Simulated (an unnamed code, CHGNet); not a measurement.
For ZrAl3 (I4/mmm, No. 139), the machine-learned potential CHGNet 0.3.0 (trained on PBE and PBE+U data) gives:

```
Quantity                        Value
---------------------  --------------
lattice constant a            4.019 Å
lattice parameter c          17.281 Å
enthalpy of formation  -0.539 eV/atom
```

### Question
What does HSE06 (unnamed code, PAW) give for the same quantities?

### Answer

- lattice constant a: 3.998 Å (falls by 0.5 %)
- lattice parameter c: 17.254 Å (shrinks by 0.2 %)
- formation enthalpy: -0.562 eV/atom (moves by -0.023 eV/atom)

For comparison: formation enthalpy -0.502 ± 0.01 eV/atom (measured, 298 K, copied from a table, unchecked, not corrected to a static lattice; as tabulated in Wang et al. (2021), doi:10.1038/s41598-021-94550-5).

Changes are worked out from the printed values.

Unless a cell is named, each level is at its own relaxed cell (CHGNet 0.3.0 17.45, HSE06 17.24 Å³/atom).

Caveats: some of the energies that CHGNet 0.3.0 was trained on hold corrections fitted to measured formation enthalpies, but these are for compounds with anions such as oxides, not for intermetallics like ZrAl3. The unnamed code's density-functional and Hartree–Fock values are scalar-relativistic unless marked +SOC, with PAW data made under PBE.
